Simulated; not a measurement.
# Short convergence ladders for KNbO3 (P4mm, 5 atoms in the cell)

```
CELL_PARAMETERS angstrom
      4.03303     0.00000     0.00000
      0.00000     4.03303     0.00000
      0.00000     0.00000     4.13084
ATOMIC_POSITIONS crystal
  K  0.50000 0.50000 0.49995
  Nb 0.00000 0.00000 0.01492
  O  0.50000 0.00000 0.97414
  O  0.00000 0.50000 0.97414
  O  0.00000 0.00000 0.47165
```

Base method: PBE (plane waves, PAW).

Base settings: basis.ecutwfc = 30.9 Ry; kpoints.mp_grid.grid = 6 6 6; hamiltonian.xc = pbe; hamiltonian.pseudopotentials = {kind: paw} (the program's default PAW files); scf.occupations.method = fermi_dirac; scf.occupations.width = 0.0007 Ry.

Core times come from one kind of shared machine, to one figure; runs under 30 s give none.

**Zone-centre phonons against the cutoff**

In this ladder: scf.occupations.method = fixed; scf.occupations.width = default; phonons.method = dfpt; phonons.dielectric = true; phonons.rigid_motions = translations.

The mesh stays at the base's, so the ladder's end is converged at best in this setting alone.

Frequencies are those of the unrelaxed cell, without the LO-TO term of polar crystals. Tetragonal KNbO3 is a high-temperature phase, whose soft polar mode across the axis is unstable (imaginary) in static DFT. The lowest optical frequency below is that of the real modes only, and is no sign of stability.

Only quantities that move along the ladder and can be compared are tabulated.

ε∞ and Born charges come from denser meshes that the program picks itself.

| basis.ecutwfc | highest zone-centre frequency (cm⁻¹) | lowest real optical frequency (cm⁻¹) | largest Born charge (mean of the diagonal) (e) | core time / last (rough) |
|---|---|---|---|---|
| 15.4 Ry | 655.9 | 173.3 | 8.614 | 0.5 |
| 21.7 Ry | 515.7 | 167.3 | 8.506 | 0.6 |
| 30.9 Ry | 531.9 | 169.7 | 8.483 | 0.9 |
| 37.1 Ry | 531.8 | 169.7 | 8.483 | 1 |

Coarsest basis.ecutwfc that holds the lowest real optical frequency within 1 cm⁻¹ of the last step, with all finer ones: 30.9 Ry; the step before is off by 2.4 cm⁻¹.

Coarsest basis.ecutwfc that holds the largest Born charge (mean of the diagonal) within 0.01 e of the last step, with all finer ones: 30.9 Ry; the step before is off by 0.022 e.

Coarsest basis.ecutwfc that holds the highest zone-centre frequency within 5 cm⁻¹ of the last step, with all finer ones: 30.9 Ry; the step before is off by 16 cm⁻¹.

**The dielectric constant against the mesh**

In this ladder: scf.occupations.method = fixed; scf.occupations.width = default; dielectric = true; dielectric.field_mesh = kpoints.

Only quantities that move along the ladder and can be compared are tabulated.

```csv
kpoints.mp_grid.grid,largest Born charge (mean of the diagonal) (e),mean ε∞
2 2 2,9.156,5.139
4 4 3,8.582,5.617
5 5 5,8.502,5.718
12 12 12,8.487,5.783
```

Coarsest kpoints.mp_grid.grid that holds the largest Born charge (mean of the diagonal) within 0.05 e of the last step, with all finer ones: 5 5 5; the step before is off by 0.094 e.

Coarsest kpoints.mp_grid.grid that holds the mean ε∞ within 0.5 of the last step, with all finer ones: 4 4 3; the step before is off by 0.64.

The mean ε∞ at 5 5 5 is within 2 % of the last step.

On the base run: the starting cell comes from a database of computed structures (which also holds hypothetical and non-ambient phases and stackings), without a prior relaxation at this level. Its lattice was rescaled by up to half a per cent.

Keys are those of the program.
